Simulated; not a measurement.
The parent structure is TlBr in the CsCl type structure (space group Pm-3m, No. 221).

```
CELL_PARAMETERS angstrom
      4.05322     0.00000     0.00000
      0.00000     4.05322     0.00000
      0.00000     0.00000     4.05322
ATOMIC_POSITIONS crystal
  Tl 0.00000 0.00000 0.00000
  Br 0.50000 0.50000 0.50000
```

Cartesian axes are those of the cell as printed.

Method: plane-wave PAW DFT at the PBE level (unnamed code 420 eV), no spin-orbit coupling.

Strains are applied to the cell and any free atomic positions relax; under biaxial strain the out-of-plane vector relaxes too.

One change was made to it. Results:

The shortest interatomic distance shrinks by 0.074 Å, from 3.510 Å to 3.436 Å; the energy grows by 2.1 meV/atom.

Q: Name the change that was made.
A) biaxial strain −0.83 %, plane normal [111], relaxed out of plane
B) biaxial strain +2.08 %, plane normal [111], relaxed out of plane
C) biaxial strain −2.50 %, plane normal [111], relaxed out of plane
D) biaxial strain +0.42 %, plane normal [111], relaxed out of plane

A: B, biaxial strain +2.08 %, plane normal [111], relaxed out of plane. For comparison, the shortest interatomic distance in the other runs: biaxial strain −2.50 %, plane normal [111], relaxed out of plane gives 3.449 Å; biaxial strain +0.42 %, plane normal [111], relaxed out of plane gives 3.492 Å; biaxial strain −0.83 %, plane normal [111], relaxed out of plane gives 3.488 Å.

Stability against distortions was not tested.
